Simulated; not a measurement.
Ta2O5 (Cmmm, No. 65, 7 atoms in the cell; start mp-1238961): properties by level of theory

```csv
level (code),cohesive energy (eV/atom),band gap (eV)
LDA,8.60,2.14
r²SCAN,7.38,2.69
r²SCAN+rVV10,7.51,2.69
```

Computed values are for a static lattice. Levels without +SOC have no spin–orbit coupling; where heavier elements are present it shifts gaps, mostly down, and can invert bands.  Each level is taken at its own relaxed cell. Cutoffs differ between the levels. The program's density-functional and Hartree–Fock values are scalar-relativistic unless marked +SOC, with PAW data made under PBE.

Caveats: the relaxation could not lower the start's symmetry, so the cell can be a saddle point above a distorted one (LDA, r²SCAN, r²SCAN+rVV10). The program's density-functional and Hartree–Fock values are scalar-relativistic unless marked +SOC, with PAW data made under PBE.

Unless a cell is named, each level is at its own relaxed cell (LDA 13.49, r²SCAN 13.78, r²SCAN+rVV10 13.72 Å³/atom).

Free atoms are spin-polarised, in the lowest state found; at levels without +SOC their spin–orbit coupling is left out.

Computed values are for the static lattice.

A start named mp-… is a Materials Project structure, which need not be a measured phase.

The program is a quantum-chemistry and plane-wave code.
